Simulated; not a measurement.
## A computed series for NaCl: response to strain

Start from NaCl in the rock salt structure (space group Fm-3m, No. 225).

```
NaCl
1.0
    0.00000     2.84777     2.84777
    2.84777     0.00000     2.84777
    2.84777     2.84777     0.00000
Na Cl
1 1
Cartesian
  0.00000   0.00000   0.00000
  2.84777   2.84777   2.84777
```

Cartesian axes are those of the cell as printed.

Strains are applied to the cell and any free atomic positions relax; under biaxial strain the out-of-plane vector relaxes too.

The values are results of plane-wave PAW DFT at the PBE level (unnamed code 420 eV), no spin-orbit coupling, not measurements.

Candidates:
(a) biaxial strain −1.00 %, plane normal [001], relaxed out of plane
(b) biaxial strain +0.50 %, plane normal [001], relaxed out of plane
(c) biaxial strain −2.50 %, plane normal [001], relaxed out of plane
(d) biaxial strain −2.00 %, plane normal [001], relaxed out of plane
(e) biaxial strain −0.50 %, plane normal [001], relaxed out of plane

Base values:

The band gap comes out as 5.00 eV.

### Question
Order them by band gap, lowest first.

### Answer
(b) biaxial strain +0.50 %, plane normal [001], relaxed out of plane (4.97 eV), (e) biaxial strain −0.50 %, plane normal [001], relaxed out of plane (5.02 eV), (a) biaxial strain −1.00 %, plane normal [001], relaxed out of plane (5.04 eV), (d) biaxial strain −2.00 %, plane normal [001], relaxed out of plane (5.10 eV), (c) biaxial strain −2.50 %, plane normal [001], relaxed out of plane (5.12 eV)

Semilocal Kohn–Sham gaps tend to fall short of experiment. No phonon test of stability was made.
